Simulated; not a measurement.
Partial pair distribution functions of a relaxed model of amorphous Ti₂₄Al₁₂C₁₂, broadened by 0.06 Å; density 3.96 g/cm³. All values below come from PBE, scalar-relativistic without spin-orbit coupling (plane waves to 420 eV, PAW).

The cell was made by melting and quenching with the CHGNet potential and then relaxed with DFT. The hot cell started wider than the set density and was brought back towards it in steps. It is the lowest in DFT energy of 2 quenches. It is a model cell: composition and starting density were chosen by hand, and all elements were melted together. No dispersion term was used. Its density started from a set value of 4.00 and ended at 3.96 g/cm³. The simulated quench (nominally 300 K/ps over its main leg) is rapid and tends to freeze in more defects than a deposited or slowly cooled glass has. A cell of this size samples the disorder only roughly. Volume and shape were free in the relaxation. On a 2×2×2 Γ-centred mesh force components of up to 0.26 eV/Å stay, since the relaxation ran on one k-point at (1/4, 1/4, 1/4).

```tsv
r (Å)	g Ti-Ti	g Ti-C	g Al-Al	g C-C
1.80	0.00	0.00	0.00	0.00
1.90	0.00	0.27	0.00	0.00
2.00	0.00	3.75	0.00	0.00
2.10	0.00	10.94	0.00	0.00
2.20	0.00	8.03	0.00	0.00
2.30	0.00	3.27	0.01	0.00
2.40	0.00	1.42	0.40	0.01
2.50	0.05	0.31	2.84	0.36
2.60	0.60	0.34	4.86	0.90
2.70	1.63	0.24	6.44	0.92
2.80	3.08	0.04	7.43	1.64
2.90	4.16	0.00	2.52	3.34
3.00	3.65	0.00	1.99	3.44
3.10	2.53	0.00	1.00	4.27
3.20	1.60	0.06	1.47	3.47
3.30	1.49	0.32	1.41	2.11
3.40	1.11	0.43	0.30	0.68
3.50	0.80	0.27	0.40	0.38
3.60	0.54	0.54	0.14	0.26
3.70	0.60	0.80	0.03	0.20
3.80	0.51	1.14	0.45	1.14
3.90	0.32	1.57	0.63	1.97
4.00	0.41	1.50	0.50	1.43
4.10	0.82	1.15	1.02	1.09
4.20	1.26	0.99	1.09	0.96
4.30	1.17	1.31	0.60	1.09
```

Within 3.90 Å each Ti has 9.50 Ti neighbours on average.
